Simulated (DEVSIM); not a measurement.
Device: W/ZrO2/SiO2/p-Si capacitor, at 300 K.

| layer (left to right) | material | thickness (nm) | Na (cm⁻³) |
|---|---|---|---|
| 1 | ZrO2 | 18.0 | - |
| 2 | SiO2 | 0.950 | - |
| 3 | Si | 2200 | 7.1e16 |

Metal gate on the left, work function 4.6 eV. Fixed charge at the semiconductor interface -1.1e10 cm⁻² (in units of +e); no interface traps.

The device is made up for the run: typed textbook-type constants, with dimensions and the other settings drawn at random. Values at 300 K.

```csv
parameter,ZrO2,SiO2,Si
gap (eV),5.7,9,1.124
affinity (eV),2.6,0.9,4.05
permittivity,25,3.9,11.7
Nc (cm⁻³),-,-,2.86e19
Nv (cm⁻³),-,-,3.1e19
```

Simulated with DEVSIM: 1D Poisson equation in equilibrium, Boltzmann statistics, complete ionisation; no quantum confinement or tunnelling. Metal contacts follow the ideal Schottky-Mott rule: no Fermi-level pinning, no interface dipoles.

The ZrO2 thickness was swept, all else fixed.

```json
[
 {"ZrO2 thickness (μm)": "0.0072", "threshold voltage (band bending 2φF) (V)": "0.48", "capacitance of the dielectric stack (μF/cm²)": "1.67", "minimum of the low-frequency capacitance (μF/cm²)": "0.0910"},
 {"ZrO2 thickness (μm)": "0.0099", "threshold voltage (band bending 2φF) (V)": "?", "capacitance of the dielectric stack (μF/cm²)": "1.38", "minimum of the low-frequency capacitance (μF/cm²)": "0.0888"},
 {"ZrO2 thickness (μm)": "0.013", "threshold voltage (band bending 2φF) (V)": "0.52", "capacitance of the dielectric stack (μF/cm²)": "1.16", "minimum of the low-frequency capacitance (μF/cm²)": "0.0874"},
 {"ZrO2 thickness (μm)": "0.015", "threshold voltage (band bending 2φF) (V)": "0.53", "capacitance of the dielectric stack (μF/cm²)": "1.05", "minimum of the low-frequency capacitance (μF/cm²)": "0.0870"},
 {"ZrO2 thickness (μm)": "0.018", "threshold voltage (band bending 2φF) (V)": "0.55", "capacitance of the dielectric stack (μF/cm²)": "0.919", "minimum of the low-frequency capacitance (μF/cm²)": "0.0865"},
 {"ZrO2 thickness (μm)": "0.022", "threshold voltage (band bending 2φF) (V)": "0.57", "capacitance of the dielectric stack (μF/cm²)": "0.788", "minimum of the low-frequency capacitance (μF/cm²)": "0.0861"}
]
```

**Question.** What belongs in the gaps?

**Answer.** 
- 0.0099, threshold voltage (band bending 2φF) (V): 0.50
